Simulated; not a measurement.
Alloy series in MgS

Base system: MgS in the rock salt structure (space group Fm-3m, No. 225).

```
MgS
1.0
    0.00000     2.60157     2.60157
    2.60157     0.00000     2.60157
    2.60157     2.60157     0.00000
S Mg
1 1
Direct
  0.00000   0.00000   0.00000
  0.50000   0.50000   0.50000
```

The other end (x = 1) is MgSe in the rock salt structure (space group Fm-3m, No. 225): 20.48 Å³/atom, gap 2.48 eV.

Se replaces a fraction x of S; each row is one arrangement (x, atoms in the cell, starting space group or random), fully relaxed.

Calculations: r2SCAN (PAW, no spin-orbit coupling).

| change | density | mixing energy | band gap |
|---|---|---|---|
| base | 2.66 g/cm³ | – | 3.46 eV |
| x(Se) = 0.333, 6 atoms, I4/mmm | 3.22 g/cm³ | +15 meV/atom | 3.09 eV |
| x(Se) = 0.333, 6 atoms, Immm | 3.22 g/cm³ | +11 meV/atom | 2.97 eV |
| x(Se) = 0.5, 8 atoms, Pmmn | 3.48 g/cm³ | +11 meV/atom | 2.63 eV |
| x(Se) = 0.667, 6 atoms, Immm | 3.73 g/cm³ | +11 meV/atom | 2.68 eV |
| x(Se) = 0.667, 6 atoms, I4/mmm | 3.72 g/cm³ | +13 meV/atom | 2.77 eV |
| x(Se) = 0.75, 8 atoms, P4/mmm | 3.84 g/cm³ | +12 meV/atom | 2.64 eV |
| x(Se) = 0.75, 8 atoms, Cmmm | 3.85 g/cm³ | +12 meV/atom | 2.51 eV |

These are small ordered cells, not random alloys; other orderings at the same x differ. Stability against distortions was not tested.
